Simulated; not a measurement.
Start from KZnF₃ in the cubic perovskite structure (space group Pm-3m, No. 221; a = 4.0523 Å). Axes: x, y, z lie along the cube axes.

All numbers come from PBEsol (PAW, no SOC).

Before the change:

The band gap is 3.71 eV and the smallest direct gap comes out as 5.52 eV.

One thing is altered: uniaxial strain ε_zz = +3.00 %, all other strain components held at zero; the atoms relax in the strained cell.

Task: What happens to the band gap?

Result: The band gap shrinks by 0.15 eV (3.71 eV → 3.56 eV).

Task: Estimate the effect on the smallest direct gap.

Result: The smallest direct gap shrinks by 0.26 eV (5.52 eV → 5.26 eV).

No phonon test of stability was made. Many cubic perovskites are stable only at high temperature; tilts and polar distortions were not tested.
